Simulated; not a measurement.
Step 5 of a relaxation of a melt-quenched model of amorphous C₅₂Si₆B₆. It is a model cell: composition and starting density were chosen by hand, and all elements were melted together.

```yaml
crystal:
  lattice:
    - [8.65157, 0.00000, 0.00000]
    - [0.00000, 8.65157, 0.00000]
    - [0.00000, 0.00000, 8.65157]
  atoms:
    - { symbol: C, position: [0.54599, 0.90205, 0.62527] }
    - { symbol: C, position: [0.90385, 0.07300, 0.79713] }
    - { symbol: C, position: [0.88772, 0.41496, 0.28210] }
    - { symbol: C, position: [0.47412, 0.78192, 0.27269] }
    - { symbol: C, position: [0.67937, 0.32465, 0.91102] }
    - { symbol: C, position: [0.05811, 0.37860, 0.24809] }
    - { symbol: C, position: [0.12953, 0.25373, 0.81127] }
    - { symbol: C, position: [0.58081, 0.34921, 0.38609] }
    - { symbol: C, position: [0.82826, 0.92523, 0.03508] }
    - { symbol: C, position: [0.45995, 0.04391, 0.59844] }
    - { symbol: C, position: [0.31453, 0.73769, 0.17913] }
    - { symbol: C, position: [0.68162, 0.41661, 0.49110] }
    - { symbol: C, position: [0.64211, 0.77298, 0.22059] }
    - { symbol: C, position: [0.73594, 0.73716, 0.69102] }
    - { symbol: C, position: [0.37457, 0.04069, 0.00506] }
    - { symbol: C, position: [0.82316, 0.53853, 0.83567] }
    - { symbol: C, position: [0.41286, 0.36865, 0.41357] }
    - { symbol: C, position: [0.72393, 0.85796, 0.11379] }
    - { symbol: C, position: [0.81958, 0.00656, 0.67599] }
    - { symbol: C, position: [0.32610, 0.23325, 0.43428] }
    - { symbol: C, position: [0.01237, 0.65776, 0.66215] }
    - { symbol: C, position: [0.42347, 0.14513, 0.71957] }
    - { symbol: C, position: [0.90173, 0.04035, 0.53499] }
    - { symbol: C, position: [0.09722, 0.04762, 0.99663] }
    - { symbol: C, position: [0.00682, 0.16311, 0.56210] }
    - { symbol: C, position: [0.42949, 0.99531, 0.29759] }
    - { symbol: C, position: [0.05653, 0.48230, 0.99251] }
    - { symbol: C, position: [0.83601, 0.47321, 0.43825] }
    - { symbol: C, position: [0.61622, 0.64287, 0.64271] }
    - { symbol: C, position: [0.90043, 0.47076, 0.95793] }
    - { symbol: C, position: [0.41609, 0.08177, 0.44152] }
    - { symbol: C, position: [0.63321, 0.47802, 0.64399] }
    - { symbol: C, position: [0.62860, 0.29404, 0.23622] }
    - { symbol: C, position: [0.01689, 0.17872, 0.72673] }
    - { symbol: C, position: [0.77428, 0.34848, 0.18077] }
    - { symbol: C, position: [0.33908, 0.52627, 0.44288] }
    - { symbol: C, position: [0.43706, 0.08018, 0.15423] }
    - { symbol: C, position: [0.12124, 0.21924, 0.98169] }
    - { symbol: C, position: [0.09574, 0.34041, 0.08125] }
    - { symbol: C, position: [0.29527, 0.51679, 0.61812] }
    - { symbol: C, position: [0.22393, 0.95634, 0.99446] }
    - { symbol: C, position: [0.69742, 0.89396, 0.67299] }
    - { symbol: C, position: [0.56276, 0.22225, 0.96329] }
    - { symbol: C, position: [0.48892, 0.74448, 0.59551] }
    - { symbol: C, position: [0.93201, 0.00935, 0.94984] }
    - { symbol: C, position: [0.00125, 0.71249, 0.34462] }
    - { symbol: C, position: [0.79592, 0.35820, 0.02139] }
    - { symbol: C, position: [0.54411, 0.20432, 0.12944] }
    - { symbol: C, position: [0.29932, 0.67303, 0.86604] }
    - { symbol: C, position: [0.45378, 0.12505, 0.88704] }
    - { symbol: C, position: [0.87062, 0.66385, 0.74510] }
    - { symbol: C, position: [0.69867, 0.43662, 0.78835] }
    - { symbol: Si, position: [0.29333, 0.31080, 0.67548] }
    - { symbol: Si, position: [0.11432, 0.21482, 0.38431] }
    - { symbol: Si, position: [0.18296, 0.58333, 0.28741] }
    - { symbol: Si, position: [0.80697, 0.64763, 0.28952] }
    - { symbol: Si, position: [0.25702, 0.86087, 0.35983] }
    - { symbol: Si, position: [0.00694, 0.93910, 0.37636] }
    - { symbol: B, position: [0.27773, 0.78694, 0.00726] }
    - { symbol: B, position: [0.16975, 0.61974, 0.71217] }
    - { symbol: B, position: [0.41839, 0.69825, 0.43346] }
    - { symbol: B, position: [0.37908, 0.64800, 0.70905] }
    - { symbol: B, position: [0.95178, 0.60686, 0.49779] }
    - { symbol: B, position: [0.17748, 0.56550, 0.91040] }
```

Computed with PBE, scalar-relativistic without spin-orbit coupling (plane waves to 420 eV, PAW). Sampling: one k-point at (1/4, 1/4, 1/4); Fermi-Dirac width 0.05 eV; no spin polarisation.

Problem. Give the forces on the atoms.

Solution. 
| atom | Fx | Fy | Fz |
|---|---|---|---|
| C1 | 0.12 | -0.01 | 0.04 |
| C2 | -0.08 | -0.07 | -0.08 |
| C3 | -0.19 | 0.46 | -0.16 |
| C4 | -0.13 | -0.27 | -0.09 |
| C5 | 0.01 | 0.00 | -0.07 |
| C6 | 0.10 | -0.15 | 0.08 |
| C7 | 0.06 | 0.05 | 0.19 |
| C8 | -0.13 | -0.07 | -0.04 |
| C9 | -0.05 | 0.04 | -0.04 |
| C10 | -0.09 | -0.03 | -0.06 |
| C11 | 0.16 | 0.06 | 0.12 |
| C12 | -0.04 | 0.08 | -0.17 |
| C13 | 0.04 | -0.11 | 0.05 |
| C14 | -0.03 | -0.19 | -0.02 |
| C15 | -0.02 | -0.02 | 0.00 |
| C16 | 0.07 | 0.10 | -0.02 |
| C17 | 0.12 | 0.05 | 0.08 |
| C18 | 0.02 | 0.00 | 0.03 |
| C19 | 0.05 | 0.18 | -0.12 |
| C20 | 0.00 | -0.05 | -0.08 |
| C21 | -0.20 | 0.06 | -0.01 |
| C22 | 0.04 | -0.06 | 0.08 |
| C23 | 0.00 | 0.01 | 0.11 |
| C24 | -0.06 | -0.07 | 0.06 |
| C25 | 0.00 | -0.02 | -0.05 |
| C26 | -0.18 | 0.15 | 0.09 |
| C27 | 0.27 | -0.05 | 0.11 |
| C28 | -0.02 | 0.02 | 0.25 |
| C29 | 0.04 | 0.03 | -0.02 |
| C30 | 0.06 | 0.09 | -0.01 |
| C31 | 0.00 | 0.18 | 0.12 |
| C32 | 0.00 | 0.11 | 0.02 |
| C33 | 0.22 | -0.05 | 0.07 |
| C34 | -0.07 | -0.06 | -0.03 |
| C35 | -0.25 | -0.25 | -0.12 |
| C36 | -0.06 | 0.02 | 0.00 |
| C37 | 0.08 | 0.01 | 0.02 |
| C38 | -0.04 | 0.05 | -0.08 |
| C39 | -0.04 | 0.08 | -0.07 |
| C40 | 0.00 | -0.02 | 0.00 |
| C41 | 0.10 | 0.08 | -0.02 |
| C42 | -0.08 | 0.02 | 0.02 |
| C43 | -0.07 | 0.05 | 0.24 |
| C44 | 0.10 | -0.16 | 0.15 |
| C45 | 0.03 | 0.06 | 0.12 |
| C46 | -0.09 | -0.01 | 0.12 |
| C47 | 0.01 | -0.04 | 0.12 |
| C48 | -0.01 | -0.03 | -0.13 |
| C49 | -0.04 | 0.13 | 0.13 |
| C50 | 0.04 | -0.03 | -0.15 |
| C51 | 0.10 | 0.04 | 0.00 |
| C52 | -0.03 | -0.20 | -0.06 |
| Si53 | -0.07 | 0.05 | -0.02 |
| Si54 | 0.11 | 0.10 | 0.00 |
| Si55 | -0.02 | -0.06 | -0.07 |
| Si56 | 0.31 | -0.20 | 0.06 |
| Si57 | 0.19 | 0.13 | -0.14 |
| Si58 | -0.05 | -0.13 | -0.03 |
| B59 | -0.02 | -0.19 | -0.13 |
| B60 | 0.13 | -0.23 | -0.09 |
| B61 | 0.09 | 0.02 | 0.00 |
| B62 | -0.25 | 0.12 | 0.21 |
| B63 | -0.07 | 0.25 | -0.23 |
| B64 | -0.21 | -0.04 | -0.27 |
(forces in eV/Å)
